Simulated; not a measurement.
## A computed series for MgO: response to strain

Base system: MgO in the rock salt structure (space group Fm-3m, No. 225).

```
CELL_PARAMETERS angstrom
      0.00000     2.12687     2.12687
      2.12687     0.00000     2.12687
      2.12687     2.12687     0.00000
ATOMIC_POSITIONS crystal
  Mg 0.00000 0.00000 0.00000
  O  0.50000 0.50000 0.50000
```

Cartesian axes are those of the cell as printed.

Strains are applied to the cell and any free atomic positions relax; under biaxial strain the out-of-plane vector relaxes too.

Calculations: Kohn–Sham DFT with the PBE functional, run with PAW and 420 eV plane waves, spin-orbit coupling left out.

Notes on the quantities. energy relative to the base: free energy F.

```tsv
biaxial strain, plane normal [001], relaxed out of plane (%)	energy relative to the base (meV/atom)
-3	18.2
-2.5	12.4
-2	7.8
-1.5	?
-1	1.9
-0.5	0.5
0	0.0
```

Task: Fit ΔE = Aε² + Bε³ (ε in %) to the rows shown and predict the withheld row.

Result: Least squares on the printed values gives A = 1.81 and B = -0.070 meV/atom (largest residual 0.0 meV/atom); this predicts 4.3 meV/atom, and the run gives 4.3 meV/atom, in agreement.

No phonon test of stability was made.
